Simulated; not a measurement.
Start of a relaxation of a free triangular strip chain of Fe atoms:

```xyz
2
Lattice="13.5000 0.0000 0.0000 0.0000 11.0000 0.0000 0.0000 0.0000 2.4300" Properties=species:S:1:pos:R:3 pbc="T T T"
Fe     5.7375     5.5000     0.0000
Fe     7.7625     5.5000     1.2150
```
Starting moments (μB, in the order of the record's atoms Fe Fe): 3.0 3.0.

Method: PBE (plane waves to 420 eV, PAW). Mesh 1×1×124. Collinear spin, started with parallel moments. It repeats along c; a and b span vacuum. A hypothetical model. No Hubbard term is applied. Fermi–Dirac width 0.02 eV. Atoms and the period are free.

Task: What does it relax into, and how much energy is released?

Result: The free energy falls by 0.019 eV a period.

```xyz
2
Lattice="13.5000 0.0000 0.0000 0.0000 11.0000 0.0000 0.0000 0.0000 2.3565" Properties=species:S:1:pos:R:3 pbc="T T T"
Fe     5.7334     5.5000     0.0000
Fe     7.7666     5.5000     1.1782
```
